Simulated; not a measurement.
# Effect of 6 layers on GaN

Consider GaN in the zinc blende structure (space group F-43m, No. 216; a = 4.549 Å). Axes: x, y, z lie along the cube axes.

Perturbation: a free-standing slab of 6 layers (12 atoms, 2 a layer) is cut normal to [110], with 15 Å of vacuum and the in-plane cell held at bulk.

Method: PBE, scalar-relativistic without spin-orbit coupling, earlier PAW set. Γ-centred 10×7×1 mesh, Fermi–Dirac width 0.05 eV, for the changed cell.

* **Layer's space group (with vacuum)**: Pmn2_1 (No. 31)
* **Shortest interatomic distance**: 186.2 pm (base 197.0 pm)
* **Band gap**: 1.46 eV (base 1.54 eV)
* **Gap character**: indirect, Γ–Z (40 % along) → Γ
* **Smallest direct gap**: 1.53 eV (base 1.54 eV)
* **Excess energy per area of both faces (slab less bulk energy over the cell's area: twice a surface energy)**: 3.40 J/m²
* **Change of the spacing d12 from its bulk value of 1.608 Å**: -7.6 %
* **Change of the spacing d23 from its bulk value of 1.608 Å**: +2.5 %

The excess energy carries the mismatch between the slab's and the bulk's meshes. Stability against distortions was not tested. This is not the structure that GaN has at room temperature and ambient pressure. Labels are those of the standard path for the cell's own space group.
